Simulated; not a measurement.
The structure below was relaxed with r2SCAN/PAW, no SOC.

Space group C2 (No. 5); a = 7.888 Å, b = 9.529 Å, c = 8.075 Å, α = γ = 90.00°, β = 94.00°

| atom | site | symmetry | x | y | z |
|---|---|---|---|---|---|
| S | 4c | 1 | 0.4862 | 0.2343 | 0.3091 |
| S | 4c | 1 | 0.0231 | 0.2411 | 0.2255 |
| S | 4c | 1 | 0.2298 | 0.0060 | 0.0318 |
| S | 4c | 1 | 0.3043 | 0.0186 | 0.4856 |
| Si | 4c | 1 | 0.2534 | 0.1248 | 0.2563 |
| Si | 2a | 2 | 0.0000 | 0.1240 | 0.0000 |
| C | 2b | 2 | 0.5000 | 0.1264 | 0.5000 |

Task: Write out a cell with all atoms.

Result: 
```
Si3CS8
1.0
    7.88816     0.00000     0.00000
    0.00000     9.52894     0.00000
   -0.56278     0.00000     8.05563
S Si C
16 6 2
Direct
  0.48617   0.23431   0.30905
  0.47694   0.74113   0.77454
  0.52306   0.74113   0.22546
  0.51383   0.23431   0.69095
  0.22984   0.00597   0.03179
  0.69571   0.01861   0.51442
  0.77016   0.00597   0.96821
  0.30429   0.01861   0.48558
  0.98617   0.73431   0.30905
  0.97694   0.24113   0.77454
  0.02306   0.24113   0.22546
  0.01383   0.73431   0.69095
  0.72984   0.50597   0.03179
  0.19571   0.51861   0.51442
  0.27016   0.50597   0.96821
  0.80429   0.51861   0.48558
  0.25341   0.12477   0.25633
  0.74659   0.12477   0.74367
  0.50000   0.62399   0.00000
  0.75341   0.62477   0.25633
  0.24659   0.62477   0.74367
  0.00000   0.12399   0.00000
  0.50000   0.12642   0.50000
  0.00000   0.62642   0.50000
```
This is the conventional cell.

Each cell is one ordered arrangement of few atoms, which overstates ordering effects compared with a random alloy. Whether these cells are dynamically stable was not tested. The cell was made from SiS2 by this change: x(C) = 0.25, 12 atoms, C2. No dispersion term is included, though the crystal is made of layers, chains or molecules, so its spacings can come out too wide.
